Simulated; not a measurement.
Take GaAs in the zinc blende structure (space group F-43m, No. 216; a = 5.746 Å) as the base. Axes: x, y, z lie along the cube axes.

Structures relaxed with plane-wave PAW DFT at the PBE level (unnamed code 420 eV), no spin-orbit coupling.

Base:

Simulated powder pattern, Co Kα, λ = 1.79026 Å (kinematic, ideal powder, no thermal factors, no anomalous dispersion; the 10 strongest lines at most, above 2 %, up to 2θ = 90°):

```tsv
2θ (°)	I/Imax (%)	hkl
31.31	100	(111)
52.29	72	(220)
62.22	43	(311)
77.10	12	(400)
85.55	18	(331)
```

After one change:

Simulated powder pattern, Co Kα, λ = 1.79026 Å (kinematic, ideal powder, no thermal factors, no anomalous dispersion; the 10 strongest lines at most, above 2 %, up to 2θ = 90°):

| 2θ (°) | I/Imax (%) |
|---|---|
| 30.97 | 33 |
| 32.01 | 100 |
| 52.38 | 50 |
| 53.74 | 46 |
| 62.10 | 17 |
| 63.32 | 27 |
| 63.93 | 14 |
| 78.35 | 16 |
| 86.60 | 6.8 |
| 88.23 | 12 |

### Question
Which of these changes matches the shifts?
(A) biaxial strain −2.50 %, plane normal [111], relaxed out of plane
(B) biaxial strain −1.67 %, plane normal [111], relaxed out of plane
(C) biaxial strain +2.08 %, plane normal [111], relaxed out of plane
(D) biaxial strain −1.25 %, plane normal [111], relaxed out of plane

### Answer
A, biaxial strain −2.50 %, plane normal [111], relaxed out of plane. Its volume per atom is 22.78 Å³ against 23.71 Å³, and its space group is R3m (No. 160).

No phonon test of stability was made.
